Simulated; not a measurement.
**Cs under a change: biaxial strain −2.50 %, plane normal [111], relaxed out of plane**

The parent structure is Cs in the bcc (W type) structure (space group Im-3m, No. 229; a = 6.1612 Å; relaxed with 0.1 eV smearing). Axes: x, y, z lie along the cube axes.

Now apply this change: biaxial strain −2.50 %, plane normal [111], relaxed out of plane (Cartesian); in-plane vectors clamped, the third vector and the atoms free.

The values are results of plane-wave PAW DFT at the PBE level (unnamed code 420 eV), spin-orbit coupling left out, not measurements. Settings: 15×15×15 k-points, 0.1 eV Fermi–Dirac smearing.

```json
[
 {"quantity": "volume per atom", "base": "116.94 Å³", "changed": "112.56 Å³", "shift": "-4.38 Å³"},
 {"quantity": "energy relative to the base (free energy F)", "base": "0 meV/atom", "changed": "+2.0 meV/atom", "shift": "+2.0 meV/atom"},
 {"quantity": "pressure (mean of the normal stresses, compression positive)", "base": "0.0 GPa", "changed": "0.1 GPa", "shift": "+0.1 GPa"},
 {"quantity": "band gap", "base": "zero", "changed": "zero", "shift": "–"},
 {"quantity": "out-of-plane strain", "base": "–", "changed": "+1.25 %", "shift": "–"},
 {"quantity": "ratio −ε⊥/ε∥", "base": "–", "changed": "0.50", "shift": "–"}
]
```

Cost of the whole job for the changed cell (relaxation, final SCF and bands): very roughly 90 core-seconds.

Whether these cells are dynamically stable was not tested. The final runs are not spin-polarised.
